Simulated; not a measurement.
Starting structure for the (221) surface of tetragonal MoSi2 in its 1x1 cell (cut with top plane Mo + Si, bottom plane Mo + Si), outermost plane spacing 0.19 Å in the ideal cut.

```xyz
57
Lattice="4.5496 0.0000 0.0000 2.2748 15.9086 0.0000 0.0000 0.0000 27.0000" Properties=species:S:1:pos:R:3 pbc="T T T"
Si     4.5496     2.6111     8.2487
Mo     2.2748     3.8958     8.4343
Si     4.5496     5.1805     8.6199
Si     2.2748     6.5070     8.8116
Mo     4.5496     7.7917     8.9972
Si     2.2748     9.0763     9.1828
Si     4.5496    10.4028     9.3744
Mo     2.2748    11.6875     9.5600
Si     4.5496    12.9722     9.7456
Si     2.2748    14.2986     9.9373
Mo     4.5496    15.5833    10.1229
Si     4.5496     0.9594    10.3085
Si     2.2748     2.2859    10.5001
Mo     4.5496     3.5706    10.6857
Si     2.2748     4.8552    10.8713
Si     4.5496     6.1817    11.0630
Mo     2.2748     7.4664    11.2486
Si     4.5496     8.7511    11.4342
Si     2.2748    10.0775    11.6258
Mo     4.5496    11.3622    11.8114
Si     2.2748    12.6469    11.9970
Si     4.5496    13.9734    12.1887
Mo     2.2748    15.2580    12.3743
Si     2.2748     0.6341    12.5599
Si     4.5496     1.9606    12.7515
Mo     2.2748     3.2453    12.9371
Si     4.5496     4.5300    13.1228
Si     2.2748     5.8564    13.3144
Mo     4.5496     7.1411    13.5000
Si     2.2748     8.4258    13.6856
Si     4.5496     9.7523    13.8772
Mo     2.2748    11.0369    14.0629
Si     4.5496    12.3216    14.2485
Si     2.2748    13.6481    14.4401
Mo     4.5496    14.9328    14.6257
Si     4.5496     0.3089    14.8113
Si     2.2748     1.6353    15.0030
Mo     4.5496     2.9200    15.1886
Si     2.2748     4.2047    15.3742
Si     4.5496     5.5312    15.5658
Mo     2.2748     6.8158    15.7514
Si     4.5496     8.1005    15.9370
Si     2.2748     9.4270    16.1287
Mo     4.5496    10.7117    16.3143
Si     2.2748    11.9964    16.4999
Si     4.5496    13.3228    16.6915
Mo     2.2748    14.6075    16.8771
Si     4.5496    15.8922    17.0627
Si     4.5496     1.3100    17.2544
Mo     2.2748     2.5947    17.4400
Si     4.5496     3.8794    17.6256
Si     2.2748     5.2059    17.8172
Mo     4.5496     6.4906    18.0028
Si     2.2748     7.7753    18.1884
Si     4.5496     9.1017    18.3801
Mo     2.2748    10.3864    18.5657
Si     4.5496    11.6711    18.7513
```

The numbers are results of PBE (plane waves to 420 eV, PAW), not measurements.

Set-up: 57 atoms, Mo19Si38, 10.5 Å thick at the start; mesh 8x3x1; 0.1 eV smearing; dipole correction on; all atoms relaxed; held to the part of the start's symmetry that mesh and held atoms allow; no spin, no spin-orbit, no U.

### Question
Which atoms move most when this structure relaxes, how far, and what energy is gained?

### Answer
the energy falls by 1.06 eV. Moves over a fifth of the largest (Å, atoms counted from 1):

```
atom    Δx     Δy     Δz
----  ----  -----  -----
Si1   0.00   0.31  -0.15
Si57  0.00  -0.31   0.15
Si13  0.00  -0.06  -0.15
Si45  0.00   0.06   0.15
Mo11  0.00  -0.03   0.10
Mo47  0.00   0.03  -0.10
Mo5   0.00   0.00   0.10
Mo8   0.00  -0.02   0.10
Mo50  0.00   0.02  -0.10
Mo53  0.00   0.00  -0.10
Mo2   0.00   0.00   0.09
Mo56  0.00   0.00  -0.09
```

Path of the relaxation:

```json
[
 {"step": "1", "E − E_final (eV)": "1.061", "largest force component (eV/Å)": "1.633"},
 {"step": "2", "E − E_final (eV)": "0.373", "largest force component (eV/Å)": "1.280"},
 {"step": "3", "E − E_final (eV)": "0.081", "largest force component (eV/Å)": "0.245"},
 {"step": "4", "E − E_final (eV)": "0.067", "largest force component (eV/Å)": "0.280"},
 {"step": "5", "E − E_final (eV)": "0.026", "largest force component (eV/Å)": "0.105"},
 {"step": "6", "E − E_final (eV)": "0.010", "largest force component (eV/Å)": "0.085"},
 {"step": "7", "E − E_final (eV)": "0.001", "largest force component (eV/Å)": "0.030"},
 {"step": "8", "E − E_final (eV)": "0.000", "largest force component (eV/Å)": "0.015"}
]
```
